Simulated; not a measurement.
Step 7 of a relaxation of a melt-quenched model of amorphous Si₂₄O₄₇H₂. It is a model cell: composition and starting density were chosen by hand, and all elements were melted together.

```xyz
73
Lattice="10.5501 -0.1985 -0.0048 -0.1985 10.3952 -0.2586 -0.0048 -0.2586 10.4454" Properties=species:S:1:pos:R:3 pbc="T T T"
Si     6.8637     8.9895     8.9655
Si     2.8460     7.3203     6.3298
Si     7.5462     7.3039     2.7303
Si     5.6466     6.1342     9.9158
Si     1.8398     4.3908     5.5313
Si     6.7963     9.4584     6.0774
Si    10.0123     8.4718     9.0595
Si     6.6337    10.1370     1.3860
Si     5.0271     7.9455     4.2330
Si     2.8946     6.6606     9.3078
Si     9.1646     1.7136     2.6271
Si     0.9911     0.5104     0.9079
Si     8.6522     7.1907     5.3019
Si     9.8557     3.3755     6.8407
Si    -0.0438     5.5228     9.3491
Si     0.4336     8.9122     6.2103
Si     7.2087     4.4330     5.8122
Si     1.7566     4.7765     2.5050
Si     6.1260     3.7566     8.4100
Si     3.7934     7.1267     1.6204
Si     2.5704     2.9349     0.0082
Si     9.5357     0.7920     5.6582
Si     9.4135     4.8450     1.7961
Si     3.8482     0.7344     1.6696
O      2.9263     7.5786     7.9585
O      5.6864     9.3340     4.8526
O     10.4130     0.9766     1.8688
O      8.7048     7.7942     3.7775
O      2.8233     5.9549     2.1366
O      7.7639     0.9050     2.2829
O      1.9661     8.5840     5.7646
O      8.1604     5.9281     2.0458
O      5.2136    -0.0027     2.0670
O      8.2651     3.4067     6.5251
O      8.9707     3.2926     2.1786
O      1.5609     1.2924    10.2628
O      1.5865     5.7041     9.4384
O      6.1945     9.6210     7.6017
O     10.1272     7.3416     5.9398
O      0.2261     5.4068     2.6440
O      0.1299     9.5587    -0.0174
O      6.7511    -0.3964    10.4697
O      1.7809     3.6249     1.3740
O      7.1661     8.6298     1.8044
O      2.2231     4.2054     3.9612
O      6.4574     3.7250     4.5529
O      2.1417     5.8937     6.0909
O      0.3477     9.2234     7.8115
O      4.0437     8.1197     2.9168
O      3.0995     7.8040     0.2627
O     10.1779     4.2075     8.2042
O      9.4717     1.5798     4.2237
O      8.1517     5.6605     5.3030
O      7.5832     8.0363     6.1814
O      6.2251     6.9617     3.6659
O      3.9262     2.1421     0.9878
O      8.0186     0.2707     5.9841
O      6.1686     4.7437     7.0308
O      4.2525     7.2841     5.5025
O      6.2484     7.5209     9.3102
O      4.2286     5.7230     9.1842
O      2.7094     3.2769     6.3513
O      9.8140     4.9696     0.2260
O      0.2178     4.2072     5.6634
O     10.1140     1.7569     6.8587
O      2.3967     0.0528     1.7996
O      6.5974     4.8530     9.6234
O     10.3843     9.9339     5.3155
O      8.4792     8.9424     8.8291
O      5.2607     6.5835     1.0666
O      9.9497     6.8383     9.0962
H      6.4284     4.2219     3.7247
H      2.7273     3.2589     7.3222
```

Calculation: PBE, scalar-relativistic without spin-orbit coupling (plane waves to 420 eV, PAW). Sampling: the zone centre alone; Fermi-Dirac width 0.02 eV; no spin polarisation.

**Question.** Predict the force on each atom.

**Answer.** 
```csv
atom,Fx,Fy,Fz
Si1,0.02,-0.10,-0.04
Si2,0.00,0.01,0.08
Si3,0.01,0.02,0.00
Si4,-0.03,-0.05,-0.05
Si5,0.13,-0.07,0.20
Si6,0.04,-0.01,0.02
Si7,-0.03,-0.10,-0.12
Si8,0.04,-0.04,-0.06
Si9,0.03,-0.02,0.03
Si10,0.07,-0.15,-0.02
Si11,-0.01,0.02,-0.01
Si12,-0.08,0.02,0.01
Si13,-0.04,-0.04,-0.04
Si14,0.05,0.10,0.05
Si15,0.12,-0.07,0.00
Si16,-0.03,0.00,0.04
Si17,0.06,-0.03,0.06
Si18,-0.04,0.02,-0.07
Si19,-0.01,-0.21,0.03
Si20,0.02,-0.05,-0.06
Si21,0.12,0.13,-0.05
Si22,-0.02,0.05,-0.02
Si23,0.00,-0.01,0.00
Si24,0.13,-0.12,0.07
O25,-0.04,0.03,-0.09
O26,-0.02,0.03,-0.04
O27,-0.03,0.00,0.02
O28,-0.01,-0.01,-0.04
O29,-0.04,-0.04,-0.02
O30,0.00,-0.02,-0.03
O31,0.02,-0.01,-0.01
O32,0.04,0.03,0.00
O33,0.15,-0.05,0.13
O34,-0.07,0.05,-0.15
O35,0.02,-0.01,-0.01
O36,-0.06,-0.07,-0.05
O37,-0.08,0.07,0.03
O38,-0.01,0.02,-0.05
O39,0.03,-0.01,0.01
O40,0.03,-0.01,-0.03
O41,0.04,-0.03,0.00
O42,-0.05,0.00,0.11
O43,0.05,0.04,0.15
O44,-0.02,0.04,-0.01
O45,-0.03,0.01,0.03
O46,0.02,-0.01,0.02
O47,-0.04,-0.06,-0.02
O48,0.00,0.00,-0.02
O49,-0.04,0.03,-0.02
O50,-0.04,0.07,0.05
O51,-0.03,0.04,0.00
O52,-0.01,-0.01,0.06
O53,0.01,-0.03,0.01
O54,0.00,0.03,0.02
O55,-0.03,-0.01,0.03
O56,-0.07,0.31,-0.25
O57,0.01,0.01,0.03
O58,-0.03,0.13,0.06
O59,0.03,0.00,0.00
O60,0.03,0.02,-0.02
O61,0.00,0.04,0.03
O62,-0.12,0.06,-0.31
O63,-0.04,-0.01,0.03
O64,0.09,0.00,-0.01
O65,0.03,-0.15,-0.02
O66,-0.17,-0.13,0.04
O67,0.01,0.08,0.04
O68,0.00,0.00,-0.01
O69,0.02,0.16,0.13
O70,0.00,0.01,0.05
O71,-0.06,0.04,0.02
H72,-0.01,0.03,-0.08
H73,-0.02,0.05,0.16
```
(forces in eV/Å)
